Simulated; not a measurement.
## (MgS)1/(ZnSe)19 zinc blende (001) superlattice on MgS (MgS held in this type, which need not be the stable form)

A (001) superlattice of 1 double layers of MgS and 19 of ZnSe (both in the zinc blende type), in-plane lattice that of MgS; the cell holds Mg1S1Zn19Se19; its two interfaces are unlike, and offsets are their mean (MgS held in this type, which need not be the stable form).

All values below come from PBE (plane waves to 420 eV, PAW). Spin–orbit coupling is left out; PBE gaps are too small against experiment. Its k-point mesh 6×6×1, Fermi–Dirac width 0.01 eV.

period: 57.68 Å
in-plane lattice vector: 4.029 Å
strain of bulk ZnSe held on this lattice, in plane and along the normal: -0.60 %, then +0.65 %
PBE gap of the superlattice over the mesh and listed points off it: 1.19 eV

```xyz
40
Lattice="4.0292 0.0000 0.0000 0.0000 4.0292 0.0000 0.0000 0.0000 57.6759" Properties=species:S:1:pos:R:3 pbc="T T T"
Mg     0.0000     0.0000     0.1392
S      2.0146     0.0000     1.5645
Zn     2.0146     2.0146     2.8605
Se     0.0000     2.0146     4.3015
Zn     0.0000     0.0000     5.7411
Se     2.0146     0.0000     7.1832
Zn     2.0146     2.0146     8.6264
Se     0.0000     2.0146    10.0682
Zn     0.0000     0.0000    11.5116
Se     2.0146     0.0000    12.9534
Zn     2.0146     2.0146    14.3968
Se     0.0000     2.0146    15.8387
Zn     0.0000     0.0000    17.2821
Se     2.0146     0.0000    18.7240
Zn     2.0146     2.0146    20.1674
Se     0.0000     2.0146    21.6093
Zn     0.0000     0.0000    23.0527
Se     2.0146     0.0000    24.4946
Zn     2.0146     2.0146    25.9379
Se     0.0000     2.0146    27.3798
Zn     0.0000     0.0000    28.8231
Se     2.0146     0.0000    30.2649
Zn     2.0146     2.0146    31.7082
Se     0.0000     2.0146    33.1500
Zn     0.0000     0.0000    34.5933
Se     2.0146     0.0000    36.0350
Zn     2.0146     2.0146    37.4783
Se     0.0000     2.0146    38.9200
Zn     0.0000     0.0000    40.3632
Se     2.0146     0.0000    41.8049
Zn     2.0146     2.0146    43.2481
Se     0.0000     2.0146    44.6898
Zn     0.0000     0.0000    46.1330
Se     2.0146     0.0000    47.5746
Zn     2.0146     2.0146    49.0178
Se     0.0000     2.0146    50.4594
Zn     0.0000     0.0000    51.9025
Se     2.0146     0.0000    53.3434
Zn     2.0146     2.0146    54.7872
Se     0.0000     2.0146    56.2278
```
